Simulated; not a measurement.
**Rock-salt LaSe**

Method: r²SCAN+rVV10 (PAW).

Run with plane-wave cutoff 500 eV, 12×12×12 k mesh, Fermi–Dirac smearing 0.05 eV, scalar-relativistic PAW data made under PBE.

Cell (relaxed at this level):

Space group Fm-3m (No. 225); a = b = c = 6.081 Å, α = β = γ = 90.00°

```json
[
 {"atom": "La", "site": "4a", "symmetry": "m-3m", "x": "0.0000", "y": "0.0000", "z": "0.0000"},
 {"atom": "Se", "site": "4b", "symmetry": "m-3m", "x": "0.5000", "y": "0.5000", "z": "0.5000"}
]
```
(The calculation used a cell of 2 atoms; values per cell refer to that cell.)

For rock-salt LaSe, the band gap is none.

Spin–orbit coupling is not included.

The computed numbers hold no vibrational or temperature effects.
